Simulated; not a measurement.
Base system: MoTe2 (space group P6_3/mmc, No. 194; a = 3.497 Å, c = 13.696 Å; layered, stacked along the Cartesian z axis). Axes: x lies along a and z along c of the hexagonal cell.

Calculations: PBE-D3(BJ) (plane waves to 420 eV, PAW, no SOC).

Before the change:

| Property | Value |
|---|---|
| Smallest direct gap | 1.03 eV |

Now apply this change: uniaxial strain ε_xx = −2.40 %, all other strain components held at zero; the atoms relax in the strained cell.

**Question.** What happens to the energy relative to the base and smallest direct gap?

**Answer.** The energy rises by 6.3 meV/atom; the smallest direct gap drops by 0.11 eV to 0.92 eV.

Spin-orbit coupling, missing from the scalar runs, can matter with Te. No phonon test of stability was made. The program warned that a D3 coordination switch lies within reach, so dispersion energies are less smooth here.

The program is a quantum-chemistry and plane-wave code.
